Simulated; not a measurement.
A structure of (Ga,In)N alloy cell Ga3InN4 (wurtzite start) off equilibrium:

```xyz
16
Lattice="6.6258 0.0000 0.0000 0.0000 5.7041 0.0000 0.0000 0.0000 5.3301" Properties=species:S:1:pos:R:3 pbc="T T T"
In     0.0000     1.8588     0.0024
Ga     3.3129     1.9105    -0.0154
Ga     1.7402     4.7693    -0.0057
Ga     4.8856     4.7693    -0.0057
Ga     1.7402     0.9348     2.6593
Ga     4.8856     0.9348     2.6593
Ga     3.3129     3.7935     2.6496
In     0.0000     3.8453     2.6674
N      0.0000     1.7410     2.1585
N      3.3129     1.9322     1.9717
N      1.7903     4.8083     1.9554
N      4.8355     4.8083     1.9554
N      1.7903     0.8957     4.6205
N      4.8355     0.8957     4.6205
N      3.3129     3.7719     4.6368
N      0.0000     3.9631     4.8235
```

These are PBE (plane waves to 420 eV, PAW) values and carry that method's errors. Spin–orbit coupling is left out. Its k-point mesh 3×4×4, Fermi–Dirac width 0.01 eV.

### Question
What forces act on the atoms (eV/Å, in the order given), and what is the pressure?

### Answer
```
atom      Fx      Fy      Fz
----  ------  ------  ------
In1    0.000  -0.121  -0.191
Ga2    0.000  -0.121  -0.070
Ga3   -0.181   0.095   0.026
Ga4    0.181   0.095   0.026
Ga5   -0.181  -0.095   0.026
Ga6    0.181  -0.095   0.026
Ga7    0.000   0.121  -0.070
In8    0.000   0.121  -0.191
N9     0.000  -0.014   0.040
N10    0.000   0.140   0.006
N11   -0.013  -0.062   0.082
N12    0.013  -0.062   0.082
N13   -0.013   0.062   0.082
N14    0.013   0.062   0.082
N15    0.000  -0.140   0.006
N16    0.000   0.014   0.040
```

Pressure: 1.57 GPa.
